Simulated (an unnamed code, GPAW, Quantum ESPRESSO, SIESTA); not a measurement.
**Code comparison for Os (P1, 4 atoms in the cell)**

Self-consistent single point.

```yaml
crystal:
  lattice:
    - [2.72300, 0.00000, 0.00000]
    - [-1.36150, 2.35819, 0.00000]
    - [0.00000, 0.00000, 8.76128]
  atoms:
    - { symbol: Os, position: [0.01802, 0.99857, 0.99969] }
    - { symbol: Os, position: [0.99018, 0.00573, 0.50599] }
    - { symbol: Os, position: [0.32346, 0.65794, 0.24801] }
    - { symbol: Os, position: [0.66834, 0.33776, 0.74630] }
```

Shared settings, as the unnamed code writes them: kpoints.mp_grid.grid = 8 8 2; scf.occupations.method = gaussian; scf.occupations.width = 0.1 eV. Potentials and cutoffs stand in the table.

```
code                                                                                                                                model  pressure (GPa)  largest force (eV/Å)       cutoff
----------------  -----------------------------------------------------------------------------------------------------------------------  --------------  --------------------  -----------
Quantum ESPRESSO                                                                           PBE, GBRV 1.5 ultrasoft (PBE) pseudopotentials            7.45                 1.313        40 Ry
unnamed                                                                                                                    PBE, PAW files            7.66                 1.314      default
SIESTA            GGA PBE, numerical atomic orbitals TZP, PseudoDojo PBE standard norm-conserving potentials (rewritten from UPF to PSML)            4.64                 1.584  grid 400 Ry
GPAW                                                                                         PBE, GPAW PAW datasets PBE (gpaw-data 1.0.1)            5.45                 1.290       600 eV
```

Size of the force on each atom (eV/Å): Sizes of forces hide their directions.

```csv
code,Os1,Os2,Os3,Os4
Quantum ESPRESSO,0.398,1.313,0.503,1.025
unnamed code,0.398,1.314,0.504,1.025
SIESTA,0.450,1.584,0.619,1.241
GPAW,0.393,1.290,0.494,1.007
```

On the unnamed code's run: spin-orbit coupling is off. Spin polarisation is off.

The spread over the programs that give each value: pressure within 3.02 GPa; largest force within 0.294 eV/Å.

SIESTA uses small atom-centred bases, whose incompleteness enters pressures, forces and empty levels differently from a plane-wave cutoff. The unnamed code's pressure is given at a fixed set of plane waves, as the other plane-wave codes print theirs; with its correction for the finite basis it is 7.79 GPa. In the pressure, SIESTA (by 2.81) and GPAW (by 2.00) lie more than 1 GPa from the median of the plane-wave programs. In the force vectors, SIESTA (by 0.272) lies more than 0.08 eV/Å from the median of the plane-wave programs.

On the base mesh (7 7 2) the same programs gave: the unnamed code pressure 8.37 GPa; Quantum ESPRESSO pressure 8.16 GPa; GPAW pressure 6.15 GPa; SIESTA pressure 5.35 GPa.

The values differ from the base mesh's, so the mesh still matters here: the table compares the programs at equal settings.

The starting cell was generated: these elements placed on a structure prototype, without a prior relaxation; it need not be a known phase or ordering of this composition. Its atoms were displaced at random from the sites of space group no. 194.

Left out of this page: CP2K (on another mesh).

Keys are those of the unnamed code.
